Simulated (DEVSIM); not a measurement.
System: Pt/ZrO2/p-In0.53Ga0.47As capacitor, at 250 K.

| layer (left to right) | material | thickness (nm) | Na (cm⁻³) |
|---|---|---|---|
| 1 | ZrO2 | 2.60 | - |
| 2 | In0.53Ga0.47As | 5400 | 1.1e16 |

Metal gate on the left, work function 5.6 eV. Fixed charge at the semiconductor interface -1.8e10 cm⁻² (in units of +e); no interface traps.

This is a model device: material constants are rounded textbook-type values typed into the input, and sizes, dopings and lifetimes were drawn at random. Values at 300 K; Nc and Nv go as T^1.5, mobilities as T to minus their exponent, the gap by Varshni's rule with the affinity fixed.

```
parameter         ZrO2  In0.53Ga0.47As
----------------  ----  --------------
gap (eV)           5.7            0.74
affinity (eV)      2.6            4.51
permittivity        25            13.9
Nc (cm⁻³)            -          2.1e17
Nv (cm⁻³)            -          7.7e18
Varshni α (eV/K)     -         0.00035
Varshni β (K)        -             190
```

Model (solved in DEVSIM): 1D Poisson equation in equilibrium, Boltzmann statistics, complete ionisation; no quantum confinement or tunnelling. Metal contacts follow the ideal Schottky-Mott rule: no Fermi-level pinning, no interface dipoles.

The substrate doping was swept, all else fixed.

| substrate doping (cm^-3) | flat-band voltage (V) | minimum of the low-frequency capacitance (μF/cm²) |
|---|---|---|
| 5.5e14 | 0.54 | 0.0131 |
| 1.1e15 | 0.52 | 0.0177 |
| 2.2e15 | 0.51 | 0.0243 |
| 5.5e15 | 0.49 | 0.0363 |
| 1.1e16 | 0.47 | 0.0495 |
| 2.2e16 | 0.46 | 0.0682 |

From the first row to the last the flat-band voltage goes from 0.54 to 0.46. From the first row to the last the minimum of the low-frequency capacitance goes from 0.0131 to 0.0682.
